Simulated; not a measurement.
The parent structure is HfGe2 in the fluorite structure (space group Fm-3m, No. 225; a = 6.357 Å; a hypothetical phase, not in the database extracts checked).

Structures relaxed with the program, PBEsol, PAW, cutoff 420 eV, no spin-orbit coupling, earlier PAW set.

Base:

Simulated powder pattern, Co Kα, λ = 1.79026 Å (kinematic, ideal powder, no thermal factors, no anomalous dispersion; the 10 strongest lines at most, above 2 %, up to 2θ = 90°):

| 2θ (°) | I/Imax (%) | hkl |
|---|---|---|
| 28.23 | 73 | (111) |
| 46.94 | 100 | (220) |
| 55.68 | 37 | (311) |
| 68.56 | 17 | (400) |
| 75.73 | 16 | (331) |
| 87.24 | 37 | (422) |

Modification: every Ge is replaced by Zn, then cell and atoms are relaxed.

After the change:

Simulated powder pattern, Co Kα, λ = 1.79026 Å (kinematic, ideal powder, no thermal factors, no anomalous dispersion; the 10 strongest lines at most, above 2 %, up to 2θ = 90°):

```csv
2θ (°),I/Imax (%),hkl
29.00,78,(111)
48.27,100,(220)
57.31,39,(311)
70.66,17,(400)
78.13,17,(331)
```

The indices refer to each structure's own conventional cell; one index is shown for lines that coincide.

Whether these cells are dynamically stable was not tested. As relaxed here, HfZn2 is a hypothetical phase, not in the database extracts checked. All final runs are without spin polarisation.
